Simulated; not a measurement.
Functionals compared on H on the 1x1 (100) surface of rock-salt HfC (cut with top plane C + Hf), one in a 2x2 cell, started at the site 'bridge C-Hf (span 2.3 Å)', in the program (plane waves, PAW). The structure was relaxed with PBE; the other rows are single points on it, each with its references at the same level. Cutoff 420 eV (500 eV for r2SCAN).

Slab: 33 atoms, 7.0 Å thick at the start under the adsorbate (thin: gaps and levels are the slab's own); k 4x4x1, smearing 0.1 eV, dipole-corrected; 16 atoms held, the rest relaxed; held to the start's symmetry, so lower structures may exist; no spin, no spin-orbit, no U, no dispersion correction. At the end it has left the bridge and is bonded to one C, nearly on top of it (C-H 1.13 Å; the nearest Hf is 2.63 Å away). In PBE it is, or lies within 0.03 eV of, the lowest of the starts that converged. These notes are the PBE run's. Adsorption energies are against ½ H2(g). A negative adsorption energy means that the adsorbate is more stable on the surface than in its reference.

```json
[
 {"functional": "PBE", "adsorption energy (eV)": "-0.43", "work function of the top face (eV)": "3.35", "change of the work function (eV)": "-0.63", "rough cost of the single point": "–"},
 {"functional": "RPBE", "adsorption energy (eV)": "-0.28", "work function of the top face (eV)": "3.18", "change of the work function (eV)": "-0.64", "rough cost of the single point": "very roughly 2.5 core-minutes"},
 {"functional": "r2SCAN", "adsorption energy (eV)": "(withheld)", "work function of the top face (eV)": "(withheld)", "change of the work function (eV)": "(withheld)", "rough cost of the single point": "about 4 core-minutes (a rough figure)"}
]
```

**Question.** What belongs in the gaps?

**Answer.** 
- r2SCAN, adsorption energy (eV): -0.48
- r2SCAN, work function of the top face (eV): 3.32
- r2SCAN, change of the work function (eV): -0.75

The program is a quantum-chemistry and plane-wave code.
